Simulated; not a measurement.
# The (115) surface of silicon, 2 pairs of surface atoms bonded, Ge on all surface atoms, H on every dangling bond (bottom of the slab: built like the top, H on every dangling bond, free)

Calculation: PBE (plane waves to 420 eV, PAW).

Model: 60-atom slab, 15.3 Å thick at the start with caps and adatoms, 4x3x1 mesh, Fermi-Dirac 0.025 eV, dipole correction, 8 atoms held, the rest relaxed; no symmetry held; no spin, no spin-orbit, no U. In PBE it lies 0.26 eV a 1x1 cell over the lowest computed structure of the same composition (2 pairs of surface atoms bonded, Ge on all atoms bonded under the surface atoms, H on every dangling bond).

```
Item                                                                    Value
-----------------------------------------------  ----------------------------
gap of the slab on its k-mesh                                         1.20 eV
highest filled level below the top vacuum level                       4.92 eV
energy released by relaxation                                         1.83 eV
cost                                             very roughly 27 core-minutes
```
